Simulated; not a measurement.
The slab is beta-cristobalite SiO2(111) with single silanols, 2x2 cell, lowest Si atoms H-capped and held; cell 10.3 x 10.3 Å at 60°; in-plane lattice constant set by hand; about 7 Å thick over the host's atoms, 24 atoms held. The numbers are results of PBE-D3(BJ) (plane waves to 420 eV, PAW), not measurements. k mesh 1 x 1 x 1. The slab states were run without spin polarisation. No Hubbard U. Slab thickness, cell and mesh are as stated and are not converged limits. All energies are electronic energies at 0 K, without vibrations. Each state was relaxed from one prepared geometry.

One DMZ a cell is brought to beta-cristobalite SiO2(111) with single silanols. Relaxed result near the molecule:

```
atom     x (Å)   y (Å)   z (Å)
------  ------  ------  ------
Si(0)   10.298   0.001   7.609
O(18)    9.212   1.112   7.098
O(48)   10.009  -0.507   9.132
H(49)    9.991   0.208   9.798
O(50)    7.746   4.293   9.239
H(51)    7.150   3.682   9.697
O(52)   12.838   4.197   9.238
H(53)   13.121   4.953   9.775
O(54)   10.114   8.750   9.224
H(55)    9.316   8.286   9.511
Zn(a0)  10.419   4.169  10.859
C(a1)   10.160   2.273  10.565
H(a2)   11.145   1.794  10.460
H(a3)    9.602   1.799  11.386
H(a4)    9.591   2.169   9.630
C(a5)   10.685   6.029  11.305
H(a6)    9.755   6.466  11.697
H(a7)   11.453   6.150  12.084
H(a8)   10.992   6.624  10.435
```

Question: What is the adsorption energy against the free DMZ and the slab before, and how much of it is dispersion?

Answer: -0.53 eV (negative: bound); the D3 term gives -0.38 eV of it. Its closest contacts to the rest of the cell: H(a4)...H(49) 2.01 Å, H(a2)...H(49) 2.07 Å, C(a1)...H(49) 2.21 Å.

Here DMZ is dimethylzinc. The cristobalite slab is an idealised model of a hydroxylated silica surface, not a relaxed bulk phase.
